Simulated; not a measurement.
zinc blende ZnSe, (001) cell, strained to Ge (held in plane at the lattice of Ge): strain +0.59 and +0.59 % in plane, -0.68 % along the normal after relaxing.

```yaml
crystal:
  lattice:
    - [4.07765, 0.00000, 0.00000]
    - [0.00000, 4.07765, 0.00000]
    - [0.00000, 0.00000, 5.69411]
  atoms:
    - { symbol: Zn, position: [0.00000, 0.00000, 0.00000] }
    - { symbol: Se, position: [0.50000, 0.00000, 0.25000] }
    - { symbol: Zn, position: [0.50000, 0.50000, 0.50000] }
    - { symbol: Se, position: [0.00000, 0.50000, 0.75000] }
```

Values marked by level come from PBE (plane waves to 420 eV, PAW); r2SCAN (plane waves to 500 eV, PAW); PBE with spin-orbit coupling (plane waves to 420 eV, PAW); HSE06 (plane waves to 420 eV, PAW). Geometries and values that name no level are of the first. Values not marked SOC have no spin–orbit coupling; PBE gaps are too small against experiment. Its k-point mesh 8×8×6, Fermi–Dirac width 0.01 eV. HSE06 ran on meshes of its own (5×5×4); its edges and gaps are taken over the mesh and over extra points off it, mostly where PBE has its edges.

All levels ran on one geometry.

```
level     mesh  gap (eV)  valence edge over the mean potential (eV)  conduction edge (eV)
-------  -----  --------  -----------------------------------------  --------------------
PBE      8×8×6      1.10                                       1.36                  2.46
r2SCAN   8×8×6      1.67                                       1.04                  2.71
HSE06    5×5×4      2.20                                       0.73                  2.93
PBE+SOC  8×8×6      0.99                                       1.47                  2.46
```
